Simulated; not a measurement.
**Several settings converged on Y (P-3m1, 2 atoms in the cell)**

```xyz
2
Lattice="1.8195 -3.1515 0.0000 1.8195 3.1515 0.0000 0.0000 0.0000 5.7128" Properties=species:S:1:pos:R:3 pbc="T T T"
Y      1.8195     1.0505     1.4782
Y      1.8195    -1.0505     4.2846
```

Base method: PBE, PAW files (plane waves).

Base settings: basis.ecutwfc = 420 eV; kpoints.mp_grid.grid = 10 10 6; hamiltonian.xc = pbe; hamiltonian.pseudopotentials = {kind: paw} (the program's default PAW files); scf.occupations.method = gaussian; scf.occupations.width = 0.1 eV.

The count of work is k-points × plane waves × bands × iterations; it is no time. 

**The width of Fermi-Dirac smearing**

In this ladder: kpoints.mp_grid.grid = 16 16 10; scf.occupations.method = fermi_dirac.

Narrow widths need finer meshes than wide ones, so the last steps can hold mesh noise.

Only quantities that move along the ladder and can be compared are tabulated; pressure and forces are left out, as mesh noise rules them at narrow widths.

| scf.occupations.width | free energy less the last step's (meV/atom) | energy extrapolated to zero width less the last step's (meV/atom) |
|---|---|---|
| 1 eV | -2168.93 | -269.71 |
| 0.5 eV | -610.81 | -45.85 |
| 0.3 eV | -233.33 | -21.39 |
| 0.2 eV | -107.58 | -10.94 |
| 0.1 eV | -23.87 | -1.54 |
| 0.05 eV | 0.00 | 0.00 |

Widest scf.occupations.width that holds the energy extrapolated to zero width within 2 meV/atom: not settled: the last two steps still differ by 1.5 meV/atom, over half the tolerance, so the ladder does not show it.

Widest scf.occupations.width that holds the free energy within 5 meV/atom: not settled: the last two steps still differ by 24 meV/atom, over half the tolerance, so the ladder does not show it.

The extrapolation to zero width removes most of the smearing's effect on the energy.

**The width of Methfessel-Paxton smearing**

In this ladder: kpoints.mp_grid.grid = 16 16 10; scf.occupations.method = methfessel_paxton.

Narrow widths need finer meshes than wide ones, so the last steps can hold mesh noise.

Only quantities that move along the ladder and can be compared are tabulated; pressure and forces are left out, as mesh noise rules them at narrow widths.

| scf.occupations.width | free energy less the last step's (meV/atom) |
|---|---|
| 1 eV | -30.02 |
| 0.5 eV | -11.28 |
| 0.3 eV | -2.50 |
| 0.2 eV | -0.42 |
| 0.1 eV | -0.03 |
| 0.05 eV | 0.00 |

Widest scf.occupations.width that holds the free energy within 1 meV/atom of the last step, with all finer ones: 0.2 eV; the step before is off by 2.5 meV/atom.

**The mesh under tetrahedron occupations**

In this ladder: scf.occupations.method = tetrahedron; scf.occupations.width = default.

Only quantities that move along the ladder and can be compared are tabulated.

| kpoints.mp_grid.grid | free energy less the last step's (meV/atom) | pressure (GPa) | largest difference of a force vector from the last step's (eV/Å) | count of work / last |
|---|---|---|---|---|
| 4 4 3 | 6.21 | 0.01 | 0.014 | 0.012 |
| 5 5 3 | 16.36 | 0.33 | 0.014 | 0.016 |
| 7 7 4 | -4.14 | 0.23 | 0.013 | 0.036 |
| 8 8 5 | 5.57 | 0.10 | 0.022 | 0.052 |
| 10 10 6 | -0.64 | 0.17 | 0.015 | 0.093 |
| 13 13 7 | 1.27 | 0.15 | 0.010 | 0.16 |
| 16 16 9 | 0.25 | 0.16 | 0.008 | 0.30 |
| 20 20 11 | -0.11 | 0.16 | 0.002 | 0.55 |
| 24 24 14 | 0.00 | 0.15 | 0.000 | 1.0 |

Coarsest kpoints.mp_grid.grid that holds the pressure within 0.1 GPa of the last step, with all finer ones: 7 7 4, at 0.036 of the last step's count of work; the step before is off by 0.18 GPa.

Coarsest kpoints.mp_grid.grid that holds the free energy within 0.5 meV/atom of the last step, with all finer ones: 16 16 9, at 0.30 of the last step's count of work; the step before is off by 1.3 meV/atom.

On the base run: the starting cell has typed, rounded lattice constants, without a prior relaxation at this level. Its lattice was rescaled by up to half a per cent. One atom was moved a little off its site on purpose. The program's pressure includes its estimate of the finite-basis (Pulay) stress.

Left out of this page: 4 runs of the series outside the window shown, repeating another row's setting, or not comparable.

Keys are those of the program.
